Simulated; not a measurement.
## PtS2: axis ratio against pressure

PtS2 (1T layered, P-3m1, 17.264 Å³/atom at rest, c along z) under hydrostatic pressure, with the cell free. PBE-D3(BJ) in a plane-wave DFT program (PAW, default set), 420 eV, 15×15×10 Γ-centred mesh, Fermi-Dirac smearing 0.05 eV; ions are relaxed within the symmetry of each cell.

Here P stands for pressure and y for c/a.

```csv
pressure (GPa),c/a
-1.0,1.339
0.0,1.299
0.3,1.291
0.7,1.281
1.5,1.265
3.0,?
```

Question: Fit y against P with a straight line, and predict the withheld value at P = 3.0.

Answer: Means: P 0.30000, y 1.2950. About the means, the sum of products is -0.10000 and the sum of squares of P is 3.3800; the slope is their ratio. Least squares gives y = 1.3039 - 0.02959·P. Residuals (row less fit): 0.0055, -0.0049, -0.0040, -0.0022, 0.0055; standard error 0.0059 (degrees of freedom: 3). At the withheld row, y = 1.3039 - 0.02959 × 3.0 = 1.2151. The calculation gives 1.244, 0.0289 above the prediction (30.4 % of the range of y with this row included). The row lies outside the fitted rows, so this is an extrapolation. From the scatter of the fitted rows alone, a prediction at this place has a standard error of 0.0109, so the miss is 2.7 times that.

One order more doesn't follow all runs of the series either: the slope changes along it. This level leaves no gap over 0.05 eV at pressure 0.0, 0.3, 0.7, 1.5, 3.0, where the mesh may be coarse. Other structures, which can take over under pressure, weren't tried. Rows are the converged runs of the series near zero and its far end.
